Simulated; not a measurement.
Base system: Sn in the diamond structure (space group Fd-3m, No. 227; a = 6.474 Å; relaxed with 0.1 eV smearing).

Structures relaxed with Kohn–Sham DFT with the LDA functional, run with PAW and 420 eV plane waves, no SOC.

Base:

Simulated powder pattern, Cu Kα1, λ = 1.54056 Å (kinematic, ideal powder, no thermal factors, no anomalous dispersion; the 8 strongest lines at most, above 2 %, up to 2θ = 90°):

```csv
2θ (°),I/Imax (%),hkl
23.78,100,(111)
39.33,80,(220)
46.48,49,(311)
56.83,13,(400)
62.47,20,(331)
71.30,27,(422)
76.37,15,(511)
89.47,15,(531)
```

The change: an isotropic linear strain of −2.50 %, atoms relaxed at fixed cell.

Task: Predict the new powder pattern.

Result: 
Simulated powder pattern, Cu Kα1, λ = 1.54056 Å (kinematic, ideal powder, no thermal factors, no anomalous dispersion; the 8 strongest lines at most, above 2 %, up to 2θ = 90°):

| 2θ (°) | d (Å) | I/Imax (%) | hkl |
|---|---|---|---|
| 24.40 | 3.645 | 100 | (111) |
| 40.38 | 2.232 | 79 | (220) |
| 47.74 | 1.903 | 48 | (311) |
| 58.43 | 1.578 | 13 | (400) |
| 64.27 | 1.448 | 19 | (331) |
| 73.42 | 1.289 | 26 | (422) |
| 78.70 | 1.215 | 14 | (511) |
| 87.30 | 1.116 | 8.4 | (440) |

The indices refer to the base's conventional cell; one index is shown for lines that coincide.

Stability against distortions was not tested.
